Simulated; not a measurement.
ZrS₃ (P2₁/m, No. 11, 8 atoms in the cell; start mp-9921) was calculated with r²SCAN+rVV10 (PAW).

Run with plane-wave cutoff 560 eV, 8×10×4 k mesh (along the axes of the cell as run), Fermi–Dirac smearing 0.01 eV, scalar-relativistic PAW data made under PBE.

Cell (relaxed at this level):

```
ZrS3
1.0
    5.14757     0.00000     0.00690
    0.00000     3.63686     0.00000
   -1.16897     0.00000     8.93751
Zr S
2 6
Cartesian
  0.69987   2.72764   5.85283
  3.27872   0.90921   3.09157
  4.30249   2.72764   1.51082
 -0.32390   0.90921   7.43358
  0.70176   0.90921   3.98386
  3.27683   2.72764   4.96055
  1.74574   0.90921   7.40772
  2.23285   2.72764   1.53669
```

Task: Give the computed band gap and Γ–Γ gap.

Result: 
band gap: 1.44 eV (on the SCF k mesh)
Γ–Γ gap: 1.55 eV

Note: the relaxation could not lower the start's symmetry, so the cell can be a saddle point above a distorted one.

Spin–orbit coupling is not included.

The computed numbers hold no vibrational or temperature effects.

A start named mp-… is a Materials Project structure, which need not be a measured phase.
